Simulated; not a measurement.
The reference is ZnS in the zinc blende structure (space group F-43m, No. 216).

```
CELL_PARAMETERS angstrom
      0.00000     2.72172     2.72172
      2.72172     0.00000     2.72172
      2.72172     2.72172     0.00000
ATOMIC_POSITIONS crystal
  Zn 0.00000 0.00000 0.00000
  S  0.25000 0.25000 0.25000
```

Cartesian axes are those of the cell as printed.

Level of theory: DFT with PBE, PAW potentials and a 420 eV plane-wave cutoff, scalar-relativistic without spin-orbit coupling.

For the base:

Valley order: Γ 2.02 eV; L along ⟨111⟩ 3.26 eV; X along ⟨100⟩ 3.45 eV
Valence-band top at Γ: 0.00, 0.00, 0.00 eV

Perturbation: uniaxial strain ε_zz = +0.50 %, all other strain components held at zero; the atoms relax in the strained cell.

Question: Predict the new stress, valley order and valence-band top at Γ.

Answer: The stress (xx, yy, zz, yz, xz, xy; compression positive) comes out as (-0.27, -0.27, -0.48, 0.00, 0.00, 0.00) GPa; the valley order (the lowest conduction-band minima on the path, energy above the VBM, named in the base's zone) changes from Γ 2.02 eV; L along ⟨111⟩ 3.26 eV; X along ⟨100⟩ 3.45 eV to Γ 1.99 eV; L along [111] 3.25 eV; X along [010] 3.45 eV; X along [001] 3.47 eV; the valence-band top at Γ (three highest levels, from the VBM) becomes 0.00, 0.00, -0.02 eV (base: 0.00, 0.00, 0.00 eV).

The levels and masses belong to the bands next to the band gap. No phonon test of stability was made.
